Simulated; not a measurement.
Consider this model of amorphous carbon (C150).

```xyz
150
Lattice="10.8495 -0.0774 0.1889 -0.0774 10.7717 -0.0374 0.1889 -0.0374 10.7940" Properties=species:S:1:pos:R:3 pbc="T T T"
C      7.1600     4.4509     2.6200
C      7.9460     6.5060     4.0561
C      2.9971     9.3390     0.1578
C      6.1054     9.8800     6.7104
C      6.2297     1.4785     9.6810
C      2.8328     1.4146     1.0495
C      9.0232     7.5374     1.5120
C      2.2454     9.6953     3.5822
C      3.8803     0.9103     0.1575
C      3.4028     8.9494     5.9715
C      8.2183     5.5993     0.1665
C      4.4864     5.9810     8.9800
C      3.2847     6.9614     7.1907
C      5.1842    10.6808     7.5871
C      3.0942     1.1335     7.5632
C      1.7755     8.4781     4.2342
C      9.4031     4.9561    10.1610
C      1.2172     4.3047     7.9144
C      4.1741     9.7746     5.1623
C      1.5407     3.5824     4.6911
C      8.8715    10.0528     4.2857
C      1.2831     2.8850     7.6926
C      7.3041     9.5337     7.4325
C      9.9229     2.3510     6.7390
C      2.1477     0.9183     2.1238
C      4.7494     3.6292     1.6282
C     10.5600     8.5651     8.9849
C      9.7106     1.0375     2.0203
C     10.0540     4.3345     0.2762
C     10.5389     2.0330     3.0040
C      6.0317     9.2745     0.7023
C      0.6919    10.2225     1.4616
C      1.7821    10.2827     2.4069
C      5.5870     7.0969     1.3837
C      2.0255     2.3867     4.0126
C      1.7107     5.9142     5.2831
C     10.5578     4.9733     4.4266
C      0.9470    10.4129     0.0346
C      8.6828     0.8088     4.2152
C      2.0121     0.0772     7.6819
C      8.6246     2.7515     7.0429
C      5.5359     4.6848     2.3833
C      0.7328     0.6992    10.2436
C      9.2665     3.3662     1.2991
C     10.5417     8.2194     3.4262
C      3.5114     6.1287     1.8559
C      0.8637     7.3305     7.1818
C      6.2807    10.3681     3.2468
C      4.0996     0.8726     3.7317
C      7.9123     9.0942     4.5049
C     10.3202    10.4488     2.1834
C      4.5744     6.4822     6.4673
C      7.7353     3.4722     1.5953
C      7.6028     2.4816     6.0265
C      0.6230     7.6148     3.9155
C      0.8768     8.5090     7.8587
C      8.3146     5.5186     2.8797
C      1.2787     1.8318     2.9728
C      5.9378     8.8398    10.1382
C      9.2539     6.2303     7.7447
C      1.5939     6.9005     0.6449
C      9.9019     3.4674     2.6428
C      8.5691    10.0052     9.3586
C      6.1615     2.8682     6.1356
C      5.7830     6.8633     7.1653
C      8.8455     1.4347    10.4567
C      1.8443     9.1127    10.5650
C      5.1812     1.7068    10.7470
C      2.3590     4.6812     5.0703
C      2.0281     9.4370     7.7355
C      6.3003     1.7660     4.1981
C      2.0515     7.0089     6.2612
C      5.5269     0.8033     3.5806
C      9.2951     9.0319     8.4872
C      5.6113     9.7111     5.4345
C      8.2688     7.8125     3.8964
C      8.4359     8.5438     7.4980
C      6.1040     7.5527     9.7646
C      2.8650     7.2489     1.2513
C      5.5138     6.9782     8.5852
C      7.3591    10.6153     2.2311
C      7.5829     1.6252     4.8787
C      9.8813     9.5527     3.2523
C      5.4700     2.6930     0.8952
C      0.2242     1.9882     0.0735
C      5.1470     4.7824     9.3310
C      0.2686     2.0189     7.3299
C      9.2014     8.3974     0.3166
C      4.7244     5.4584     5.4914
C      2.4854     2.7957     0.8058
C      9.6311     1.9734     0.7134
C      0.1820     3.7840     4.7841
C      4.4631     1.1056     7.2406
C     10.5951     8.1208    10.3000
C      3.7455     4.4369     5.0993
C      4.9001     6.0171     2.0715
C      6.5281     9.5887     4.3658
C      8.4023     0.7337     2.6843
C      9.3600     4.7973     8.5497
C      4.6932     3.5509     8.8724
C      8.5790     6.2542     1.4972
C      0.5756     6.1924     4.4373
C      4.2094     3.1755     4.6433
C      3.4409     2.1065     4.1405
C      9.3904     0.5402     9.5077
C      7.0574     6.1767     5.1851
C      9.8996     1.6872     4.3088
C      5.4744     2.2517     7.1744
C      8.3110     7.1409     7.1969
C      2.5606     4.7257     8.2567
C      9.2586     8.1203     2.8414
C      5.9482     2.6711     8.5707
C      5.0023     8.4635     1.3914
C      6.9106     2.7072     0.8161
C      3.6186     8.4085     1.0017
C      0.6265     0.6302     7.7493
C      2.7077     5.0250     1.4838
C      6.1584     4.2908     3.8075
C      7.1016     5.5864    10.5169
C      4.0108    10.3543    10.4271
C      3.3347     3.7913     1.3339
C     10.2557     2.4863     5.3067
C      5.9937     5.3498     4.8527
C      3.3724     3.5099     8.3893
C      2.6019     2.4245     7.9146
C      0.6219     4.3804     0.3708
C     10.7653     0.4803     9.1552
C      7.0972     3.6963     8.7318
C      5.0628     9.8151     9.5027
C      6.5658     4.7475     9.5542
C      6.1463     6.7511     0.1454
C      3.4637    10.3200     4.0566
C      7.2424     9.8589     1.0006
C      7.0444     6.7492     6.5111
C      4.4751     9.4682     8.1530
C      6.1083     0.1383     8.9650
C      3.4280     8.6922     7.4412
C      2.3857     8.1960     5.4126
C      8.5174     9.4060    10.8141
C      5.6726     3.0133     4.6526
C      1.4893     5.4261     0.8016
C     10.6797     6.2833     7.7090
C      9.6061     4.6334     3.3342
C      7.5156     1.7892    10.5373
C      8.3538     3.6629     8.1660
C      1.1025     7.9142    10.7316
C     10.8647     4.9470     8.0872
C      7.3016    10.2184     8.6219
C      1.1423     3.0363     0.4397
C      3.2554     5.9721     8.3307
```

All values below come from PBE-D3(BJ), scalar-relativistic without spin-orbit coupling (plane waves to 420 eV, PAW).

A CHGNet melt-quench gave the starting glass, which DFT then relaxed. The hot cell started wider than the set density and was brought back towards it in steps. It is the lowest in DFT energy of 4 quenches. It is a model cell: composition and starting density were chosen by hand, and all elements were melted together. The geometry includes D3(BJ) dispersion. A short ab initio anneal came between quench and relaxation. Its density started from a set value of 2.65 and ended at 2.37 g/cm³. The simulated quench (nominally 820 K/ps over its main leg) is rapid and tends to freeze in more defects than a deposited or slowly cooled glass has. A cell of this size samples the disorder only roughly. Volume and shape were free in the relaxation. On a 2×2×2 Γ-centred mesh force components of up to 0.14 eV/Å stay, since the relaxation ran on one k-point at (1/4, 1/4, 1/4).

Bonds are counted up to C-C 1.80 Å.

Task: Give the coordination numbers, mean bond lengths and angles.

Result: 
| Property | Value |
|---|---|
| Mean coordination of C | 3.15 (128 with 3, 22 with 4) |
| Mean C-C bond | 1.467 Å (spread 0.071 Å, 236 counted) |
| Bond angle at C | mean 116.5°, spread 11.7° |
